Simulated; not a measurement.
# Unnamed-code run on CrAgSe2 (R3m, 4 atoms in the cell): self-consistent single point

Method: PBEsol, default PAW files made with PBE (plane waves; the unnamed code).

This input was run:

Unnamed-code input:
```yaml
# CrAgSe2
crystal:
  lattice:
    - [1.876878, 1.083616, 7.052540]
    - [-1.876878, 1.083616, 7.052540]
    - [0.000000, -2.167231, 7.052540]
  atoms:
    - { symbol: Cr, position: [0.002483, 0.002483, 0.002483], spin: 3.0 }
    - { symbol: Ag, position: [0.849177, 0.849177, 0.849177] }
    - { symbol: Se, position: [0.729107, 0.729107, 0.729107] }
    - { symbol: Se, position: [0.265800, 0.265800, 0.265800] }
basis:
  ecutwfc: 420.0 eV
kpoints:
  mp_grid:
    grid: [6, 6, 6]
hamiltonian:
  xc: pbesol
  pseudopotentials:
    kind: paw
magnetization:
  spin_polarized: true
scf:
  occupations:
    method: fermi_dirac
    width: 0.05 eV
output:
  forces: true
  eigenvalues: true
  stress: true
```

Output, abridged:

```
WARN dft: RAYON_NUM_THREADS=1 ignored (pool sized by the plan → 1); use --threads N
basis.fft_grid_basis auto: the FFT boxes are laid along the combinations [[1, 0, -1], [0, 1, -1], [0, 0, 1]] of the cell's own vectors, 3.754, 3.754 and 7.378 …
Pseudopotentials: kind: paw
Pseudopotential: Cr, paw, valence charge 14
Pseudopotential: Ag, paw, valence charge 19
Pseudopotential: Se, paw, valence charge 16
Crystal: 4 atoms, lattice volume = 86.061 Å³
Basis set: ecut = 420 eV, 1691 PW (Γ), FFT grids on a1−a3, a2−a3, a3, exchange–correlation on 54×54×100 points (8 copies of the dense FFT grid, shifted against one another)
Bands: 41, of which v1, the nominal top of the filled ones, is band 33 counted from 1 (32 counted from 0)
Symmetry: 6 space group operations
Space group: R3m (ITA 160), of the structure as read, at distance tolerance 4.4e-5 Å
Magnetic group: BNS 160.65 (UNI 1295), of the structure as read, at distance tolerance 4.4e-5 Å
k-points: 32 of 216 (time reversal used)
PAW frozen core: Cr, regenerated for the run's functional, and the local potential with it
PAW frozen core: Ag, regenerated for the run's functional, and the local potential with it
PAW frozen core: Se, regenerated for the run's functional, and the local potential with it
Initial density: superposition of atomic densities (chi_scale 0.1, normalization cell, long waves kept (reshape's long-wave potential 0.11 eV rms))
Starting moments: Σ|m| = 3 μB on 1 of 4 sites
Initial wavefunctions: pseudopotential atomic-orbital guess
Eigensolver: davidson
Functional: x = pbesol(κ = 0.804, μ = 0.12345679012345678), c = pbesol(β = 0.046)
SCF iter   1: F=—  HF=-21721.931500 eV  |F-HF|=—  |Δ(HF+E_count)|=         —  Δρ=4.42e-2 (↑4.42e-2 ↓2.01e-2)  dr2=5.97e0  dr2_m=4.41e-1  M=3.037 μB ∫|m|=3.473 μB  β_m=0.30  ethr=3.10e-3  ⟨swp⟩=5.6  Hψ=8818  notcnv=0  defer=5
Mixer restart at iter 1: flushing history
all-band conjugate gradients solve this SCF's bands
preconditioner: auto → Kerker (q_TF=auto, 2.604 Å⁻¹)
spin=Collinear: Kerker preconditioning applied to the charge; magnetization (m = ρ↑ − ρ↓) channel mixes plain (no charge-response kernel on spin).
SCF iter   2: F=—  HF=-21721.459424 eV  |F-HF|=—  |Δ(HF+E_count)|=   4.72e-1  Δρ=2.36e-2 (↑2.36e-2 ↓1.61e-2)  dr2=2.72e0  dr2_m=1.59e-1  M=3.010 μB ∫|m|=3.438 μB  β_m=0.48  ethr=3.10e-3  ⟨swp⟩=2.0  Hψ=3547  notcnv=0  defer=132
SCF iter   3: F=—  HF=-21721.037481 eV  |F-HF|=—  |Δ(HF+E_count)|=   4.22e-1  Δρ=8.29e-3 (↑8.29e-3 ↓8.14e-3)  dr2=7.15e-1  dr2_m=1.87e-2  M=3.001 μB ∫|m|=3.471 μB  β_m=0.59  ethr=3.10e-3  ⟨swp⟩=2.0  Hψ=3053  notcnv=0  defer=132
SCF iter   4: F=—  HF=-21720.958999 eV  |F-HF|=—  |Δ(HF+E_count)|=   7.85e-2  Δρ=4.61e-3 (↑4.61e-3 ↓2.80e-3)  dr2=9.29e-2  dr2_m=1.72e-3  M=3.000 μB ∫|m|=3.483 μB  β_m=0.79  ethr=1.10e-3  ⟨swp⟩=2.1  Hψ=3572  notcnv=0  defer=145
SCF iter   5: F=—  HF=-21720.948078 eV  |F-HF|=—  |Δ(HF+E_count)|=         —  Δρ=2.51e-3 (↑2.51e-3 ↓1.23e-3)  dr2=1.59e-2  dr2_m=9.41e-4  M=3.000 μB ∫|m|=3.496 μB  β_m=0.79  ethr=1.43e-4  ⟨swp⟩=2.1  Hψ=3871  notcnv=0  defer=144
Mixer restart at iter 5: flushing history
SCF iter   6: F=—  HF=-21720.950261 eV  |F-HF|=—  |Δ(HF+E_count)|=   2.18e-3  Δρ=6.63e-4 (↑6.63e-4 ↓6.52e-4)  dr2=6.91e-3  dr2_m=2.61e-5  M=3.000 μB ∫|m|=3.489 μB  β_m=0.80  ethr=2.45e-5  ⟨swp⟩=2.0  Hψ=4325  notcnv=0  defer=144
SCF iter   7: F=—  HF=-21720.949934 eV  |F-HF|=—  |Δ(HF+E_count)|=   3.27e-4  Δρ=6.87e-4 (↑6.87e-4 ↓4.69e-4)  dr2=5.13e-3  dr2_m=2.15e-5  M=3.000 μB ∫|m|=3.493 μB  β_m=0.90  ethr=1.06e-5  ⟨swp⟩=2.7  Hψ=4078  notcnv=0  defer=144
SCF iter   8: F=—  HF=-21720.948991 eV  |F-HF|=—  |Δ(HF+E_count)|=   9.43e-4  Δρ=1.11e-3 (↑1.11e-3 ↓3.65e-4)  dr2=1.35e-3  dr2_m=1.27e-4  M=3.000 μB ∫|m|=3.485 μB  β_m=0.91  ethr=7.89e-6  ⟨swp⟩=2.0  Hψ=4073  notcnv=0  defer=144
SCF iter   9: F=—  HF=-21720.949507 eV  |F-HF|=—  |Δ(HF+E_count)|=   5.16e-4  Δρ=2.02e-4 (↑1.99e-4 ↓2.02e-4)  dr2=2.03e-4  dr2_m=5.49e-7  M=3.000 μB ∫|m|=3.489 μB  β_m=0.90  ethr=2.07e-6  ⟨swp⟩=2.0  Hψ=4074  notcnv=0  defer=144
SCF iter  10: F=—  HF=-21720.949498 eV  |F-HF|=—  |Δ(HF+E_count)|=   8.82e-6  Δρ=1.86e-4 (↑1.86e-4 ↓1.28e-4)  dr2=1.20e-4  dr2_m=8.35e-7  M=3.000 μB ∫|m|=3.488 μB  β_m=0.94  ethr=3.12e-7  ⟨swp⟩=2.0  Hψ=4533  notcnv=0  defer=144
SCF iter  11: F=—  HF=-21720.949485 eV  |F-HF|=—  |Δ(HF+E_count)|=   1.25e-5  Δρ=3.12e-5 (↑3.12e-5 ↓2.53e-5)  dr2=2.89e-6  dr2_m=2.94e-8  M=3.000 μB ∫|m|=3.489 μB  β_m=0.78  ethr=1.84e-7  ⟨swp⟩=2.0  Hψ=3472  notcnv=0  defer=144
SCF iter  12: F=—  HF=-21720.949499 eV  |F-HF|=—  |Δ(HF+E_count)|=   1.40e-5  Δρ=9.04e-6 (↑8.75e-6 ↓9.04e-6)  dr2=9.50e-7  dr2_m=2.03e-9  M=3.000 μB ∫|m|=3.489 μB  β_m=0.89  ethr=4.44e-9  ⟨swp⟩=2.0  Hψ=4576  notcnv=0  defer=144
SCF iter  13: F=—  HF=-21720.949499 eV  |F-HF|=—  |Δ(HF+E_count)|=   6.49e-8  Δρ=3.55e-6 (↑3.55e-6 ↓3.41e-6)  dr2=2.02e-7  dr2_m=3.67e-10  M=3.000 μB ∫|m|=3.489 μB  β_m=0.95  ethr=1.46e-9  ⟨swp⟩=1.7  Hψ=2787  notcnv=0  defer=144
SCF iter  14: F=-21720.949499 eV  HF=-21720.949499 eV  |F-HF|=7.25e-9  |Δ(HF+E_count)|=   6.37e-9  Δρ=1.32e-6 (↑1.32e-6 ↓1.32e-6)  dr2=1.52e-8  dr2_m=2.04e-11  M=3.000 μB ∫|m|=3.489 μB  ethr=1.54e-10  ⟨swp⟩=7.9  Hψ=10505  notcnv=0
SCF 1 converged in 14 iterations: F = -21720.949499 eV  dr2 = 1.52e-8
SCF converged after 14 iterations
Magnetization: 3.0005 μB (34.0002 up, 30.9998 down)
Absolute magnetization: 3.4796 μB (∫|ρ↑−ρ↓|, with the PAW one-centre terms)
Spin contamination: 0.1062 ħ² per cell (⟨S²⟩ above its minimum at these occupations)
Per-site moments (μB) at R_I (Å): [(2.837514036380904, 1.035869851594356), (-0.007305080388380182, 1.0479131162775006), (-0.09666466579721056, 1.035869851594356), (-0.06405145954449769, 1.0828715717923378)]
Free energy (F): -21720.949499 eV
Harris-Foulkes:  -21720.949499 eV  (|F-HF|=7.25e-9)
Internal energy: -21720.948783 eV  (E = F + TS)
E sigma→0 (E₀):  -21720.949141 eV
Entropy (-TS):   -0.000716 eV (-0.179 meV/atom)
Fermi energy:    10.366215 eV
--- Per-component energies (eV) ---
  E_band       = -1324.870454
  E_kinetic    = 1104.735259
  E_local      = -9370.487957  (includes V_loc(G=0)·N_el)
  E_nonlocal   = -1016.286203
  E_hartree    = 4391.152996
  E_xc         = -525.704458
  E_vxc        = -603.806944  (∫ρ·V_xc dr)
  E_paw        = -8742.431244  (= ΣΔE_a)
  E_vpaw       = -221.329479  (= ΣTr[D̂ρ^β])
  E_aug_tail   = -0.000572  (compensation charges beyond the density's cutoff)
  E_ewald      = -7564.426243
  E_core_change = 2.499639  (= ΣΔE_core)
  E_smearing   = -0.000716  (= −TS)
  E_closure    = -0.000000  (closes the sum)
  Σ components = -21720.949499   (vs F -21720.949499, Δ=0.00e0)
--- Forces (eV/Å), atoms counted from 1 ---
  atom   1  Cr    -0.00000000    -0.00000001    -0.50869057
  atom   2  Ag     0.00000000     0.00000000     0.16733082
  atom   3  Se     0.00000000     0.00000000     0.01598543
  atom   4  Se     0.00000000     0.00000001     0.32531522
  max |Σ_I F_I| component: 5.91e-5 eV/Å
--- Stress (GPa, compression-positive) ---
       -3.926190      -0.000000      -0.000000
       -0.000000      -3.926190      -0.000000
       -0.000000      -0.000000      -5.154092
  P = ⅓ Tr σ = -4.3355 GPa (-43.355 kbar)
  The stress holds the Pulay correction. Without it, at fixed plane waves, as pw.x and ABINIT print it: P = -4.3670 GPa
--- Band table (eV; the first three rows and the last of 64) ---
  k-point 0 ↑: bands = ["-80.9570", "-62.3357", "-44.5313", "-44.4630", "-44.4630", "-37.3592", "-37.3586", "-37.3586", "-37.3440", "-37.3440", "-37.3330", "-37.3249", "-37.3249", "-37.2972", "-37.2972", "-33.8136", "-33.7971", "-33.7971", [...]
  k-point 1 ↑: bands = ["-80.9570", "-62.3355", "-44.5312", "-44.4640", "-44.4633", "-37.3591", "-37.3587", "-37.3586", "-37.3440", "-37.3438", "-37.3328", "-37.3249", "-37.3248", "-37.2971", "-37.2969", "-33.8129", "-33.8006", "-33.7979", [...]
  k-point 2 ↑: bands = ["-80.9569", "-62.3352", "-44.5310", "-44.4659", "-44.4638", "-37.3589", "-37.3587", "-37.3587", "-37.3439", "-37.3434", "-37.3326", "-37.3250", "-37.3248", "-37.2969", "-37.2964", "-33.8115", "-33.8074", "-33.7994", [...]
  k-point 31 ↓: bands = ["-80.9666", "-59.3183", "-44.5371", "-44.4741", "-44.4741", "-37.3707", "-37.3697", "-37.3697", "-37.3565", "-37.3565", "-37.3494", "-37.3427", "-37.3427", "-37.3208", "-37.3208", "-30.8535", "-30.8142", "-30.8142", [...]
```

The run converged in 14 iterations.

The starting cell comes from a database of computed structures (which also holds hypothetical and non-ambient phases and stackings), without a prior relaxation at this level. Its lattice was rescaled by up to half a per cent. One atom was moved a little off its site on purpose. With one magnetic atom in the cell only a parallel order is possible. With a pressure of about -4 GPa the cell is away from its equilibrium volume at this level. The unnamed code's pressure includes its estimate of the finite-basis (Pulay) stress.
